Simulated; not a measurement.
Base system: YN in the rock salt structure (space group Fm-3m, No. 225; a = 4.906 Å). Axes: x, y, z lie along the cube axes.

Level of theory: PBE (PAW; 420 eV plane waves; spin-orbit coupling left out), earlier PAW set.

A first run, uniaxial strain ε_xx = +1.57 %, gives secant values C11 ≈ 280 GPa and C12 ≈ 80 GPa from its stress. A second run applies isotropic strain −0.54 %.

**Question.** What does linear elasticity predict for the bulk modulus −ΔP/(ΔV/V₀) in the second run, and what does the run give?

**Answer.** Linear elasticity: (C11 + 2 C12)/3 = 150 GPa. The run gives 170 GPa; any difference comes from nonlinear terms at these strains and numerical noise.

No phonon test of stability was made.
